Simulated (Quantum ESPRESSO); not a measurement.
**Input and output of a self-consistent single point for RbCl (Fm-3m, 2 atoms in the cell) (Quantum ESPRESSO)**

Level of theory: PBE, PSlibrary ultrasoft (PBE) pseudopotentials (plane waves; Quantum ESPRESSO).

The input file:

```fortran
&CONTROL
    calculation = 'scf'
    prefix = 'RbCl'
    outdir = './work'
    pseudo_dir = './'
    tprnfor = .true.
    tstress = .true.
/
&SYSTEM
    ibrav = 2
    A = 6.537340000
    nat = 2
    ntyp = 2
    ecutwfc = 50
    ecutrho = 350
    occupations = 'smearing'
    smearing = 'fermi-dirac'
    degauss = 0.000734986
/
&ELECTRONS
    conv_thr = 1.0d-9
    mixing_beta = 0.5
/
ATOMIC_SPECIES
Rb    85.4678  Rb.pbe-spn-rrkjus_psl.1.0.0.UPF
Cl    35.4500  Cl.pbe-nl-rrkjus_psl.1.0.0.UPF
ATOMIC_POSITIONS {crystal}
Rb    0.000000000    0.000000000    0.000000000
Cl    0.500000000    0.500000000    0.500000000
K_POINTS {automatic}
7 7 7  0 0 0
```

The program printed (abridged):

```
     file Rb.pbe-spn-rrkjus_psl.1.0.0.UPF: wavefunction(s)  4S renormalized
     file Cl.pbe-nl-rrkjus_psl.1.0.0.UPF: wavefunction(s)  3S renormalized
     G-vector sticks info
     --------------------
     sticks:   dense  smooth     PW     G-vecs:    dense   smooth      PW
     Sum        1831    1045    313                51913    22419    3695

     bravais-lattice index     =            2
     lattice parameter (alat)  =      12.3538  a.u.
     unit-cell volume          =     471.3460 (a.u.)^3
     number of atoms/cell      =            2
     number of atomic types    =            2
     number of electrons       =        16.00
     number of Kohn-Sham states=           12
     kinetic-energy cutoff     =      50.0000  Ry
     charge density cutoff     =     350.0000  Ry
     scf convergence threshold =      1.0E-09
     mixing beta               =       0.5000
     number of iterations used =            8  plain     mixing
     Exchange-correlation= PBE
                           (   1   4   3   4   0   0   0)

     crystal axes: (cart. coord. in units of alat)
               a(1) = (  -0.500000   0.000000   0.500000 )
               a(2) = (   0.000000   0.500000   0.500000 )
               a(3) = (  -0.500000   0.500000   0.000000 )

     reciprocal axes: (cart. coord. in units 2 pi/alat)
               b(1) = ( -1.000000 -1.000000  1.000000 )
               b(2) = (  1.000000  1.000000  1.000000 )
               b(3) = ( -1.000000  1.000000 -1.000000 )

     ./Rb.pbe-spn-rrkjus_psl.1.0.0.UPF
     Pseudo is Ultrasoft + core correction, Zval =  9.0
     Using radial grid of 1219 points,  6 beta functions with:
     Q(r) pseudized with 0 coefficients

     ./Cl.pbe-nl-rrkjus_psl.1.0.0.UPF
     Pseudo is Ultrasoft + core correction, Zval =  7.0
     Using radial grid of 1157 points,  4 beta functions with:
     Q(r) pseudized with 0 coefficients

     atomic species   valence    mass     pseudopotential
     Rb                9.00    85.46780     Rb( 1.00)
     Cl                7.00    35.45000     Cl( 1.00)

     48 Sym. Ops., with inversion, found

   Cartesian axes

     site n.     atom                  positions (alat units)
         1        Rb     tau(   1) = (   0.0000000   0.0000000   0.0000000  )
         2        Cl     tau(   2) = (  -0.5000000   0.5000000   0.5000000  )

     number of k points=    20  Fermi-Dirac smearing, width (Ry)=  0.0007
                       cart. coord. in units 2pi/alat
        k(    1) = (   0.0000000   0.0000000   0.0000000), wk =   0.0058309
        k(    2) = (  -0.1428571   0.1428571  -0.1428571), wk =   0.0466472
        k(    3) = (  -0.2857143   0.2857143  -0.2857143), wk =   0.0466472
   [... 17 lines left out ...]

     Dense  grid:    51913 G-vectors     FFT dimensions: (  54,  54,  54)

     Smooth grid:    22419 G-vectors     FFT dimensions: (  40,  40,  40)

     Initial potential from superposition of free atoms

     starting charge      15.9779, renormalised to      16.0000

     Self-consistent Calculation

     iteration #  1     ecut=    50.00 Ry     beta= 0.50
     Davidson diagonalization with overlap
     ethr =  1.00E-02,  avg # of iterations =  6.2

     Threshold (ethr) on eigenvalues was too large:
     Diagonalizing with lowered threshold

     Davidson diagonalization with overlap
     ethr =  5.47E-04,  avg # of iterations =  2.5

     total energy              =     -90.27427540 Ry
     estimated scf accuracy    <       0.08400541 Ry

     iteration #  2     ecut=    50.00 Ry     beta= 0.50
     Davidson diagonalization with overlap
     ethr =  5.25E-04,  avg # of iterations =  2.3

     total energy              =     -90.29449134 Ry
     estimated scf accuracy    <       0.00474852 Ry

     iteration #  3     ecut=    50.00 Ry     beta= 0.50
     Davidson diagonalization with overlap
     ethr =  2.97E-05,  avg # of iterations =  6.2

     total energy              =     -90.29535021 Ry
     estimated scf accuracy    <       0.00105842 Ry

   [... 2 blocks of this kind left out ...]

     iteration #  6     ecut=    50.00 Ry     beta= 0.50
     Davidson diagonalization with overlap
     ethr =  3.95E-08,  avg # of iterations =  2.0

     total energy              =     -90.29546996 Ry
     estimated scf accuracy    <       0.00000072 Ry

     iteration #  7     ecut=    50.00 Ry     beta= 0.50
     Davidson diagonalization with overlap
     ethr =  4.50E-09,  avg # of iterations =  2.0

     End of self-consistent calculation

          k = 0.0000 0.0000 0.0000 (  2741 PWs)   bands (ev):

   -22.6997 -10.8339  -6.7446  -6.7446  -6.7446   1.1789   1.1789   1.1789
     6.2443   9.1942   9.1942   9.1942

          k =-0.1429 0.1429-0.1429 (  2803 PWs)   bands (ev):

   -22.6964 -10.8472  -6.7470  -6.7470  -6.7385   0.9762   1.1079   1.1079
     6.7202   9.0525   9.4522   9.4522

   [... 18 blocks of this kind left out ...]

     the Fermi energy is     2.9777 ev

!    total energy              =     -90.29547013 Ry
     estimated scf accuracy    <          9.5E-10 Ry
     smearing contrib. (-TS)   =       0.00000000 Ry
     internal energy E=F+TS    =     -90.29547013 Ry

     The total energy is F=E-TS. E is the sum of the following terms:
     one-electron contribution =     -20.26308126 Ry
     hartree contribution      =      15.64772381 Ry
     xc contribution           =     -26.31866351 Ry
     ewald contribution        =     -59.36144917 Ry

     convergence has been achieved in   7 iterations

     Forces acting on atoms (cartesian axes, Ry/au):

     atom    1 type  1   force =     0.00000000    0.00000000    0.00000000
     atom    2 type  2   force =     0.00000000    0.00000000    0.00000000

     Total force =     0.000000     Total SCF correction =     0.000000

          total   stress  (Ry/bohr**3)                   (kbar)     P=       11.95
   0.00008125   0.00000000   0.00000000           11.95        0.00        0.00
   0.00000000   0.00008125  -0.00000000            0.00       11.95       -0.00
   0.00000000   0.00000000   0.00008125            0.00        0.00       11.95

   JOB DONE.
```

The run converged in 7 iterations.

The starting cell comes from a database of computed structures (which also holds hypothetical and non-ambient phases and stackings), without a prior relaxation at this level. Its lattice was rescaled by a random factor within 2.5 % of one.
